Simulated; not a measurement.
A structure of (Rh,Ir) alloy cell IrRh (face-centred cubic start) off equilibrium:

```
CELL_PARAMETERS angstrom
      3.86423     3.86486     3.86475
      3.86409    -3.86472     3.86475
      3.86409    -3.86472    -3.86475
ATOMIC_POSITIONS crystal
  Rh 0.00233 0.74772 0.74992
  Ir 0.25342 0.99843 0.75181
  Ir 0.00000 0.50002 0.49998
  Ir 0.49800 0.25206 0.75000
  Ir 0.25310 0.74645 0.50323
  Ir 0.74658 0.50161 0.74814
  Rh 0.99767 0.25241 0.24995
  Rh 0.50000 0.99529 0.50471
  Rh 0.24967 0.50242 0.25247
  Rh 0.75016 0.25460 0.50029
  Ir 0.50200 0.74800 0.24994
  Rh 0.00000 0.00028 0.99972
  Rh 0.24984 0.24987 0.99524
  Rh 0.75033 0.99719 0.24792
  Ir 0.50000 0.50377 0.99623
  Ir 0.74690 0.74988 0.00045
```

Computed with PBE (plane waves to 420 eV, PAW). Spin–orbit coupling is left out. Its k-point mesh 6×6×6, Fermi–Dirac width 0.05 eV.

What forces act on the atoms (eV/Å, in the order given), and what is the pressure?


| atom | Fx | Fy | Fz |
|---|---|---|---|
| Rh1 | 0.006 | -0.186 | -0.026 |
| Ir2 | -0.194 | -0.156 | 0.016 |
| Ir3 | 0.000 | 0.000 | 0.020 |
| Ir4 | 0.003 | 0.217 | -0.029 |
| Ir5 | -0.142 | -0.189 | 0.179 |
| Ir6 | 0.194 | 0.156 | 0.016 |
| Rh7 | -0.006 | 0.186 | -0.026 |
| Rh8 | 0.000 | 0.000 | 0.392 |
| Rh9 | -0.181 | 0.222 | 0.045 |
| Rh10 | -0.220 | 0.189 | -0.206 |
| Ir11 | -0.003 | -0.217 | -0.029 |
| Rh12 | 0.000 | 0.000 | 0.002 |
| Rh13 | 0.220 | -0.189 | -0.206 |
| Rh14 | 0.181 | -0.222 | 0.045 |
| Ir15 | 0.000 | 0.000 | -0.373 |
| Ir16 | 0.142 | 0.189 | 0.179 |

Pressure: -3.17 GPa.
